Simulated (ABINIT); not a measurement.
Input and output of a self-consistent single point for YIr₂ (Fd-3m, 6 atoms in the cell) (ABINIT).

Computed with PBEsol, PAW (JTH v2.0 PBE PAW, files made for PBE) (plane waves; ABINIT).

```
YIr2
1.0
    0.00000     3.77473     3.77473
    3.77473     0.00000     3.77473
    3.77473     3.77473     0.00000
Y Ir
2 4
Direct
  0.50000   0.50000   0.50000
  0.75000   0.75000   0.75000
  0.62500   0.12500   0.12500
  0.12500   0.12500   0.62500
  0.12500   0.62500   0.12500
  0.12500   0.12500   0.12500
```

Reference input (self-consistent single point, DFT, PBEsol, plane waves, PAW (JTH v2.0 PBE PAW, files made for PBE)): pseudos = [Y.GGA_PBE-JTH.xml, Ir.GGA_PBE-JTH.xml]; ecut = 20 Ha; pawecutdg = 40 Ha; pawxcdev = 0; ixc = -116133; occopt = 3; tsmear = 0.00367493 Ha; ngkpt = 4 4 4; nshiftk = 1; shiftk = 0 0 0; potentials = JTH v2.0 PBE PAW; nband = 52. This run's input differs from it in these lines:

```diff
@@ -28,3 +28,3 @@
 kptopt 1
-ngkpt 4 4 4
+ngkpt 5 5 5
 nshiftk 1
```

Output, abridged:

```
--- !BeginCycle
solver: {iscf: 17, nstep: 50, nline: 4, wfoptalg: 10, }
tolerances: {tolvrs: 1.00E-10, }
...

     iter   Etot(hartree)      deltaE(h)  residm     nres2
 ETOT  1  -381.64995833028    -3.816E+02 8.355E-01 5.568E+01
 ETOT  2  -386.17348424932    -4.524E+00 8.953E-02 2.450E+01
 ETOT  3  -386.06389611382     1.096E-01 2.312E-02 3.559E+00
 ETOT  4  -386.05968027284     4.216E-03 7.277E-03 1.821E+00
 ETOT  5  -386.05440807040     5.272E-03 2.348E-03 8.623E-02
   [... 10 lines left out ...]
 ETOT 16  -386.05448359090    -3.855E-10 9.990E-04 2.405E-09
 ETOT 17  -386.05448359100    -1.078E-10 5.051E-04 3.731E-10
 ETOT 18  -386.05448359104    -3.638E-11 5.687E-04 3.530E-10
 ETOT 19  -386.05448359105    -7.390E-12 2.816E-04 5.797E-11
 At SCF step   19       nres2   =  5.80E-11 < tolvrs=  1.00E-10 =>converged.

 Cartesian components of stress tensor (hartree/bohr^3)
  sigma(1 1)=  1.49812380E-04  sigma(3 2)=  0.00000000E+00
  sigma(2 2)=  1.49812380E-04  sigma(3 1)=  0.00000000E+00
  sigma(3 3)=  1.49812380E-04  sigma(2 1)=  0.00000000E+00

 ----iterations are completed or convergence reached----

 reduced coordinates (array xred) for    6 atoms
       0.500000000000      0.500000000000      0.500000000000
       0.750000000000      0.750000000000      0.750000000000
       0.625000000000      0.125000000000      0.125000000000
       0.125000000000      0.125000000000      0.625000000000
       0.125000000000      0.625000000000      0.125000000000
       0.125000000000      0.125000000000      0.125000000000
 cartesian forces (eV/Angstrom) at end:
   [... lines left out ...]
 Fermi (or HOMO) energy (hartree) =   0.45080   Average Vxc (hartree)=  -0.44674
   [... lines left out ...]
'-kT*entropy'       : -4.85755976669424E-03
total_energy        : -3.86054486046357E+02
total_energy_eV     : -1.05050768106824E+04
...

-Cartesian components of stress tensor (GPa)         [Pressure= -4.4076E+00 GPa]
- sigma(1 1)=  4.40763164E+00  sigma(3 2)=  0.00000000E+00
- sigma(2 2)=  4.40763164E+00  sigma(3 1)=  0.00000000E+00
- sigma(3 3)=  4.40763164E+00  sigma(2 1)=  0.00000000E+00

 Calculation completed.
```

The run converged in 19 iterations. Against the reference run the free energy goes down by 2.5 meV/atom and the pressure moves little (-4.34 to -4.41 GPa).

The starting cell comes from a database of computed structures (which also holds hypothetical and non-ambient phases and stackings), without a prior relaxation at this level. Spin polarisation is off. The potentials were made for another functional than the one used. With a pressure of about -4 GPa the cell is away from its equilibrium volume at this level.

Cost on one core of a shared machine: roughly 4 min.
